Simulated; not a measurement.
The reference is GeSe in the GeS type structure (space group Pnma, No. 62; a = 10.520 Å, b = 3.824 Å, c = 4.143 Å; layered, stacked along the Cartesian x axis).

Levels (PAW): PBEsol-D3(BJ) (420 eV, no SOC); r2SCAN (500 eV, no spin-orbit coupling).

The geometry is relaxed with PBEsol-D3(BJ).

| Item | Result |
|---|---|
| PBEsol-D3(BJ) smallest direct gap | 0.61 eV |
| PBEsol-D3(BJ) band gap | 0.11 eV |
| PBEsol-D3(BJ) gap character | indirect, Γ–Z (67 % along) → Γ–Z (17 % along) |

How does going to r2SCAN change the smallest direct gap, band gap and gap character?

The smallest direct gap goes up by 0.23 eV, from 0.61 eV to 0.84 eV; the band gap increases by 0.21 eV, from 0.11 eV to 0.32 eV; the gap character goes from indirect, Γ–Z (67 % along) → Γ–Z (17 % along) to indirect, Γ–Z (67 % along) → Γ.

Single points use the geometry relaxed with PBEsol-D3(BJ). No phonon test of stability was made. A zero or small gap of GeSe can be the functional's error rather than a property of the material.
